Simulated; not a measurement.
# Effect of pressure 3 GPa on ST12-type P4_32_12 Si

Consider Si (space group P4_32_12, No. 96; a = 5.636 Å, c = 6.720 Å; the ST12 structure, known from Ge-III and metastable for Si).

It is then changed as follows: a hydrostatic pressure of 3 GPa.

All numbers come from PBEsol, no SOC. k-mesh 5×5×4 (Γ-centred); smearing 0.05 eV (Fermi–Dirac).

The volume per atom shrinks by 0.68 Å³ (17.79 Å³ → 17.11 Å³) and the density goes up by 0.104 g/cm³ (2.62 g/cm³ → 2.73 g/cm³). The c/a ratio decreases by 0.012 to 1.180 and the shortest interatomic distance falls by 0.034 bohr to 4.425 bohr. The enthalpy H = E + PV relative to the base's energy amounts to +0.33 eV/atom and the band gap shrinks by 0.04 eV (1.03 eV → 0.99 eV) (an upper bound: an edge found on the path is not a true extremum; both cells).

Final structure:

```xyz
12
Lattice="5.5824 0.0000 0.0000 0.0000 5.5824 0.0000 0.0000 0.0000 6.5897" Properties=species:S:1:pos:R:3 pbc="T T T"
Si     0.4765     0.4765     3.2949
Si     2.3147     3.2677     1.6474
Si     5.1060     5.1060     0.0000
Si     3.2677     2.3147     4.9423
Si     0.9405     2.0568     4.9803
Si     0.7344     3.7317     3.3329
Si     4.6419     3.5257     1.6855
Si     4.8480     1.8507     6.6277
Si     3.7317     0.7344     3.2568
Si     3.5257     4.6419     4.9042
Si     1.8507     4.8480    -0.0380
Si     2.0568     0.9405     1.6094
```

Cost of the whole job for the changed cell (relaxation, final SCF and bands): about 2.3 core-minutes (a rough figure).

Load acts through the strain it causes; cell and atoms are relaxed under it. Stability against distortions was not tested.
